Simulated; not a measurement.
Consider Pd in the fcc (Cu type) structure (space group Fm-3m, No. 225; a = 3.9428 Å). Axes: x, y, z lie along the cube axes.

All numbers come from Kohn–Sham DFT with the PBE functional, run with PAW and 420 eV plane waves, spin-orbit coupling left out.

Before the change:

```
Property                        Result
-----------------------------  -------
Pressure                       0.0 GPa
Shortest interatomic distance  2.788 Å
Band gap                          zero
```

The change: the symmetric strain tensor [-0.0015 0.0024 0.0001; 0.0024 -0.0108 -0.0057; 0.0001 -0.0057 -0.0098]; the atoms relax in the strained cell.

Problem. How does this affect the energy relative to the base, pressure, shortest interatomic distance and band gap?

Solution. The energy goes up by 4.8 meV/atom; the pressure (mean of the normal stresses, compression positive) goes from zero to 4.0 GPa; the shortest interatomic distance decreases by 0.045 Å, from 2.788 Å to 2.743 Å; the band gap is still zero.

Without a gap, meshes like the base's 20×20×20 leave anisotropic stresses uncertain by several tenths of a GPa, and small strain energies with them. No phonon test of stability was made. All final runs are without spin polarisation.
